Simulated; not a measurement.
## Response to strain in AlRu

Consider AlRu in the CsCl type structure (space group Pm-3m, No. 221; a = 2.977 Å; relaxed with 0.1 eV smearing).

Strains are applied to the cell and any free atomic positions relax.

Level of theory: PBEsol/PAW, spin-orbit coupling left out.

Candidates:
(a) isotropic strain −1.50 %
(b) isotropic strain −1.00 %
(c) isotropic strain +3.00 %

Notes on the quantities. energy relative to the base: free energy F.

Problem. Order them by energy relative to the base, lowest first.

Solution. (b) isotropic strain −1.00 % (+8.4 meV/atom), (a) isotropic strain −1.50 % (+19 meV/atom), (c) isotropic strain +3.00 % (+66 meV/atom)

No phonon test of stability was made. All final runs are without spin polarisation.
